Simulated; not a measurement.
Consider AlP in the zinc blende structure (space group F-43m, No. 216; a = 5.471 Å).

It is then changed as follows: B takes the place of Al on all its sites, then cell and atoms are relaxed.

Levels (PAW): PBEsol (420 eV, no spin-orbit coupling); r2SCAN (500 eV, scalar-relativistic without spin-orbit coupling).

The geometry is relaxed with PBEsol.

```
Property                                             Value
--------------------------  ------------------------------
PBEsol pressure                                   0.00 GPa
PBEsol hole mass                0.25, 0.25, 0.34 mₑ (at Γ)
PBEsol gap character        indirect, Γ → Γ–X (83 % along)
PBEsol smallest direct gap                         3.38 eV
```

With r2SCAN at the same geometry, the pressure goes from zero to 1.88 GPa; the hole mass (degenerate bands, along [100]) goes from 0.25, 0.25, 0.34 mₑ (at Γ) to 0.24, 0.24, 0.32 mₑ (at Γ); the gap character stays indirect, Γ → Γ–X (83 % along); the smallest direct gap rises by 0.24 eV to 3.62 eV.

Single points use the geometry relaxed with PBEsol. Their cutoffs differ, which shifts pressures a little. Masses are band curvatures over ±0.01 Å⁻¹ around the edge. Stability against distortions was not tested.
